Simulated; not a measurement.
The reference is MoP (space group P-6m2, No. 187; a = 3.2076 Å, c = 3.1727 Å; relaxed with 0.1 eV smearing).

Structures relaxed with PBEsol (PAW; 420 eV plane waves; no spin-orbit coupling).

Base:

Simulated powder pattern, Cu Kα1, λ = 1.54056 Å (kinematic, ideal powder, no thermal factors, no anomalous dispersion; the 8 strongest lines at most, above 2 %, up to 2θ = 90°):

```json
[
 {"2θ (°)": "28.10", "I/Imax (%)": "18", "hkl": "(001)"},
 {"2θ (°)": "32.20", "I/Imax (%)": "65", "hkl": "(100)"},
 {"2θ (°)": "43.25", "I/Imax (%)": "100", "hkl": "(101)"},
 {"2θ (°)": "57.41", "I/Imax (%)": "26", "hkl": "(110)"},
 {"2θ (°)": "65.12", "I/Imax (%)": "9.9", "hkl": "(111)"},
 {"2θ (°)": "68.00", "I/Imax (%)": "14", "hkl": "(102)"},
 {"2θ (°)": "74.52", "I/Imax (%)": "19", "hkl": "(201)"},
 {"2θ (°)": "86.15", "I/Imax (%)": "17", "hkl": "(112)"}
]
```

Modification: every lattice vector is stretched by 5.96 %; the atoms relax in the strained cell.

Question: Predict the new powder pattern.

Answer: 
Simulated powder pattern, Cu Kα1, λ = 1.54056 Å (kinematic, ideal powder, no thermal factors, no anomalous dispersion; the 8 strongest lines at most, above 2 %, up to 2θ = 90°):

| 2θ (°) | I/Imax (%) | hkl |
|---|---|---|
| 26.49 | 18 | (001) |
| 30.34 | 63 | (100) |
| 40.71 | 100 | (101) |
| 53.91 | 26 | (110) |
| 61.05 | 10 | (111) |
| 63.70 | 14 | (102) |
| 69.69 | 19 | (201) |
| 80.27 | 16 | (112) |

The indices refer to the base's conventional cell; one index is shown for lines that coincide.

No phonon test of stability was made. The final runs are not spin-polarised.
